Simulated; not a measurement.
H2O on the (110) surface of silicon (H on every dangling bond; a constructed slab, bottom: 2 Si), one in a cell of 42 Å², energies for each. Energies are against H2O(g), without zero-point or thermal terms; each row is named by its start (#2, #3: further inequivalent places of a kind).

Calculation: PBE with D3(BJ) dispersion (plane waves to 420 eV, PAW).

Slab: 35 atoms, 12.1 Å thick at the start with caps and adatoms under the adsorbate (thin: gaps and levels are the slab's own); k 3x4x1, smearing 0.01 eV, dipole-corrected; 16 atoms held, the rest relaxed; each run with such symmetry as its start has; no spin, no spin-orbit, no U.

A negative adsorption energy means that the adsorbate is more stable on the surface than in its reference. Starts that drift may end in the same place. Heights count from the host atoms within 0.3 Å of the top one.

| starting site | E_ads (eV) | height (Å) | nearest host atom (Å) | bonded to | change of the vacuum step (eV) | lateral drift (Å) |
|---|---|---|---|---|---|---|
| top H | -0.15 | 2.08 | H 2.87 | none within bonding distance | -0.06 | 2.0 |
| hollow H-H-H | -0.15 | 1.99 | H 2.77 | none within bonding distance | 0.05 | 0.6 |
| hollow H-H-H #2 | -0.15 | 2.05 | H 2.87 | none within bonding distance | 0.23 | 0.5 |
